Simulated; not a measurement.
## PbSe: biaxial strain +1.26 %, plane normal [110], relaxed out of plane

Take PbSe in the rock salt structure (space group Fm-3m, No. 225; a = 6.2177 Å) as the base. Axes: x, y, z lie along the cube axes.

It is then changed as follows: tensile biaxial strain of 1.26 % in the plane normal to [110], as in epitaxy on a mismatched substrate; the out-of-plane cell vector and the atoms relax.

All numbers come from PBE, no spin-orbit coupling, earlier PAW set. k-mesh 9×9×9 (Γ-centred); smearing 0.05 eV (Fermi–Dirac).

```json
[
 {"quantity": "volume per atom", "base": "30.05 Å³", "changed": "30.53 Å³", "shift": "+0.48 Å³"},
 {"quantity": "shortest interatomic distance", "base": "5.875 bohr", "changed": "5.886 bohr", "shift": "+0.011 bohr"},
 {"quantity": "energy relative to the base (free energy F)", "base": "0 meV/atom", "changed": "+2.6 meV/atom", "shift": "+2.6 meV/atom"},
 {"quantity": "pressure (mean of the normal stresses, compression positive)", "base": "-0.01 GPa", "changed": "-0.72 GPa", "shift": "-0.71 GPa"},
 {"quantity": "band gap", "base": "0.44 eV", "changed": "0.39 eV", "shift": "-0.05 eV"},
 {"quantity": "gap character", "base": "–", "changed": "indirect, S → R", "shift": "–"},
 {"quantity": "smallest direct gap", "base": "0.44 eV", "changed": "0.48 eV", "shift": "+0.04 eV"},
 {"quantity": "out-of-plane strain", "base": "–", "changed": "-0.90 %", "shift": "–"},
 {"quantity": "ratio −ε⊥/ε∥", "base": "–", "changed": "0.72", "shift": "–"}
]
```

A biaxial case was relaxed in a doubled cell and then solved in the primitive one. Spin-orbit coupling, missing from the scalar runs, can matter with Pb. Stability against distortions was not tested. Labels are those of the standard path for the cell's own space group.
